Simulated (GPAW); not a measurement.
## GPAW on Ni₃Fe (Pm-3m, 4 atoms in the cell)

The first run did not converge. Several remedies were tried. Method: DFT PBE, plane waves, GPAW PAW datasets PBE (gpaw-data 1.0.1).

Input:

```python
from ase import Atoms
from ase.units import GPa
from gpaw import GPAW, PW

atoms = Atoms(['Fe', 'Ni', 'Ni', 'Ni'],
              cell=[[3.603250, 0.000000, 0.000000],
                    [0.000000, 3.603250, 0.000000],
                    [0.000000, 0.000000, 3.603250]],
              positions=[[0.000000, 0.000000, 0.000000],
                         [0.000000, 1.801625, 1.801625],
                         [1.801625, 0.000000, 1.801625],
                         [1.801625, 1.801625, 0.000000]],
              pbc=True)

atoms.set_initial_magnetic_moments([3.0, 0.5, 0.5, 0.5])

calc = GPAW(spinpol=True,
            mode=PW(850),
            xc='PBE',
            kpts=(5, 5, 5),
            occupations={'name': 'methfessel-paxton', 'width': 0.2, 'order': 1},
            nbands=-12,
            convergence={'density': 1e-05, 'energy': 1e-05},
            symmetry={'symmorphic': False, 'tolerance': 0.0005},
            maxiter=150)

atoms.calc = calc

energy = atoms.get_potential_energy()
print('Energy (eV):', round(energy, 6))
forces = atoms.get_forces()
print('Forces (eV/Ang):')
print(forces.round(5))
stress = atoms.get_stress()
print('Stress (GPa, Voigt):', (stress / GPa).round(4))
```

Output (repeated stretches shortened):

```
     iter     time        total  log10-change:  magmom
                         energy   eigst   dens
iter:   1 --:--:--   -31.502485                   +4.5057
iter:   2 --:--:--   -30.907842   -0.36  -1.72    +4.4883
iter:   3 --:--:--   -30.991028   -1.00  -1.84    +4.6957
iter:   4 --:--:--   -31.541884   -1.67  -1.89    +4.7133
iter:   5 --:--:--   -31.288490   -2.03  -1.94    +4.7978
   [... 36 lines left out ...]
iter:  42 --:--:--   -31.288961   -4.65  -2.99    +4.9049
iter:  43 --:--:--   -31.290745   -4.48  -2.75    +4.8978
iter:  44 --:--:--   -31.288065   -5.24  -3.13    +4.8978
iter:  45 --:--:--   -31.287879   -6.29  -3.71    +4.8977
iter:  46 --:--:--   -31.287891c  -6.76  -3.99    +4.8978
   [... lines left out ...]
iter: 149 --:--:--   -31.288644c  -6.18  -3.98    +4.8955
iter: 150 --:--:--   -31.288563c  -5.76  -4.52    +4.8933

Did not converge!

Here are some tips:

1) Make sure the geometry and spin-state is physically sound.
2) Use less aggressive density mixing.
3) Solve the eigenvalue problem more accurately at each scf-step.
4) Use a smoother distribution function for the occupation numbers.
5) Try adding more empty states.
6) Use enough k-points.
7) Don't let your structure optimization algorithm take too large steps.
8) Solve the Poisson equation more accurately.
9) Better initial guess for the wave functions.

See details here:

    https://gpaw.readthedocs.io/documentation/convergence.html
Traceback (most recent call last):
   [... frames left out ...]
gpaw.KohnShamConvergenceError: Did not converge!  See text output for help.
```

Problem. Which changes of the SCF settings fix it?

Solution. Any one of these five changes, made on its own, brought convergence: (1) eigensolver: default → cg; (2) mixer.backend: default → broyden; (3) mixer.beta: default → 0.3; (4) mixer.beta: default → 0.05 together with mixer.weight: default → 200; (5) occupations.name: methfessel-paxton → fermi-dirac, with occupations.order: 1 → default.

```csv
change,ending,iterations,free energy (eV/atom),net moment (μB/atom)
eigensolver: default → cg,converged,110,-7.8215,1.22
mixer.backend: default → broyden,converged,148,-7.8215,1.22
mixer.beta: default → 0.3,converged,110,-7.8215,1.22
mixer.beta: default → 0.05; mixer.weight: default → 200,converged,121,-7.8215,1.22
occupations.name: methfessel-paxton → fermi-dirac; occupations.order: 1 → default,converged,85,-7.8742,1.18
```

The free energy includes the smearing's entropy term, which is much larger with Fermi–Dirac at the same width. That row's lower value therefore doesn't show a more stable state.

The starting cell has typed, rounded lattice constants, without a prior relaxation at this level. Its lattice was rescaled by a random factor within 2.5 % of one.
